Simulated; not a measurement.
Start from ZrN in the rock salt structure (space group Fm-3m, No. 225).

```
CELL_PARAMETERS angstrom
      0.00000     2.29309     2.29309
      2.29309     0.00000     2.29309
      2.29309     2.29309     0.00000
ATOMIC_POSITIONS crystal
  N  0.00000 0.00000 0.00000
  Zr 0.50000 0.50000 0.50000
```

The values are results of DFT with r2SCAN, PAW potentials and a 500 eV plane-wave cutoff, no spin-orbit coupling, not measurements.

For the base:

* **Volume per atom**: 12.06 Å³
* **Band gap**: zero
* **Gap character**: absent

Modification: full substitution Zr → Y; the structure is relaxed again.

Question: What happens to the hole mass?

Answer: The hole mass (degenerate bands, along [100]) amounts to 0.17, 1.1, 1.1 mₑ (at Γ).

Question: Predict the new volume per atom.

Answer: The volume per atom grows by 2.61 Å³, from 12.06 Å³ to 14.67 Å³.

Question: What happens to the band gap?

Answer: The band gap goes from zero to 0.58 eV.

Question: How does this affect the gap character?

Answer: The gap character changes from absent to indirect, Γ → X.

Masses are band curvatures over ±0.01 Å⁻¹ around the edge. Whether these cells are dynamically stable was not tested. All final runs are without spin polarisation. An odd electron count without spin: ZrN.
